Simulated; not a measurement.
# bcc W (0 0 1) on zinc-blende InSb (0 0 1) (film strained to the substrate, started from cuts of the bulks and a machine-learned relaxation; slabs In4Sb4 and W12, which can lie off the formulas)

A periodic stack without vacuum, bcc W (0 0 1) on zinc-blende InSb (0 0 1) (film strained to the substrate, started from cuts of the bulks and a machine-learned relaxation; slabs In4Sb4 and W12, which can lie off the formulas): substrate slab In4Sb4, film W12, surface cells [[1, 0], [1, 1]] and [[-1, 1], [-1, -1]], film strained by +4.2 and +4.2 %, outermost planes Sb/In and W/W as cut, which need not be the usual terminations and can put a slab off its formula.

The start was prepared with a machine-learned potential, and the result is one local minimum, with the in-plane cell held and forces under 0.04 eV/Å; the InSb slab has not stayed zinc-blende: its alternating In and Sb planes have merged into four nearly flat layers, each with one In and one Sb atom per cell. The contacts below are those of this collapsed slab, not of zinc-blende InSb.

The numbers are results of PBE (plane waves to 420 eV, PAW), not measurements. Scalar-relativistic, without spin–orbit coupling; the runs are not spin-polarised. Its k-point mesh 7×7×1, Fermi–Dirac width 0.05 eV.

* **interface area**: 22.0 Å²
* **period**: 19.44 Å
* **heights between the nearest atoms of the two slabs at the two interfaces**: 1.70 and 1.73 Å
* **In–W contacts across the interfaces within 1.22 times the sum of covalent radii**: 10, mean 3.04 Å
* **Sb–W contacts across the interfaces within 1.22 times the sum of covalent radii**: 10, mean 2.95 Å

```
InW3Sb
1.0
    4.69315    -0.00047    -0.06150
   -0.00204     4.69001    -0.18016
   -2.27971     0.75271    19.45691
In Sb W
4 4 12
Cartesian
 -2.52473   5.10684   4.11902
  3.57594   2.65187   1.32019
 -1.14604   2.97493   9.61943
  2.48485   2.86937   6.86226
 -0.65732   2.76366   4.24042
  1.22132   4.99336   1.15737
  1.18216   0.63590   9.84814
  0.63855   5.21050   6.67009
  1.20659   0.75565  12.95956
 -1.14188   3.10071  12.88368
  1.18253   3.04649  11.46177
 -1.15930   0.70219  11.58357
  1.24873   0.87341  16.02601
 -1.09964   3.21924  15.96669
  1.22648   3.16205  14.46962
 -1.12011   0.81793  14.59218
  1.29138   0.98884  19.02954
 -1.05382   3.33467  18.97564
  1.26773   3.28040  17.54882
 -1.07266   0.93583  17.66269
```
